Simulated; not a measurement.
The parent structure is MgS in the rock salt structure (space group Fm-3m, No. 225; a = 5.129 Å). Axes: x, y, z lie along the cube axes.

Structures relaxed with plane-wave PAW DFT at the LDA level (unnamed code 420 eV), scalar-relativistic without spin-orbit coupling.

Base:

Simulated powder pattern, Cu Kα1, λ = 1.54056 Å (kinematic, ideal powder, no thermal factors, no anomalous dispersion; the 14 strongest lines at most, above 2 %, up to 2θ = 90°):

```tsv
2θ (°)	I/Imax (%)	hkl
30.15	3.6	(111)
34.96	100	(200)
50.27	65	(220)
62.69	21	(222)
73.84	9.7	(400)
84.38	27	(420)
```

After one change:

Simulated powder pattern, Cu Kα1, λ = 1.54056 Å (kinematic, ideal powder, no thermal factors, no anomalous dispersion; the 14 strongest lines at most, above 2 %, up to 2θ = 90°):

```
2θ (°)  I/Imax (%)
------  ----------
30.70          2.6
35.33          100
50.24           34
51.42           31
61.88          5.8
63.93           16
74.73          9.7
84.55           14
86.38           13
```

**Question.** Which of these changes matches the shifts?
(A) biaxial strain +0.42 %, plane normal [111], relaxed out of plane
(B) biaxial strain +2.50 %, plane normal [111], relaxed out of plane
(C) biaxial strain −2.08 %, plane normal [111], relaxed out of plane
(D) biaxial strain +0.83 %, plane normal [111], relaxed out of plane

**Answer.** C, biaxial strain −2.08 %, plane normal [111], relaxed out of plane. Its volume per atom is 16.37 Å³ against 16.87 Å³, and its space group is R-3m (No. 166).

Stability against distortions was not tested.
